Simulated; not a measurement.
**Si (space group P4_32_12, No. 96; the ST12 structure, a dense metastable form known from germanium)**

```
CELL_PARAMETERS angstrom
      5.68031     0.00000     0.00000
      0.00000     5.68031     0.00000
      0.00000     0.00000     6.82680
ATOMIC_POSITIONS crystal
  Si 0.08053 0.08053 0.50000
  Si 0.41947 0.58053 0.25000
  Si 0.91947 0.91947 0.00000
  Si 0.58053 0.41947 0.75000
  Si 0.16540 0.37178 0.74143
  Si 0.12822 0.66540 0.49143
  Si 0.83460 0.62822 0.24143
  Si 0.87178 0.33460 0.99143
  Si 0.66540 0.12822 0.50857
  Si 0.62822 0.83460 0.75857
  Si 0.33460 0.87178 0.00857
  Si 0.37178 0.16540 0.25857
```

Method: PBE, no spin-orbit coupling. k-mesh 5×5×4 (Γ-centred); smearing 0.05 eV (Fermi–Dirac).

| Property | Result |
|---|---|
| Volume per atom | 18.36 Å³ |
| Density | 2.54 g/cm³ |
| Band gap | 1.12 eV (uncertain: the edges found on the path are not clean extrema) |
| Total energy | -635.643 eV/atom (σ→0; compares only within this code and set-up) |

No phonon test of stability was made.
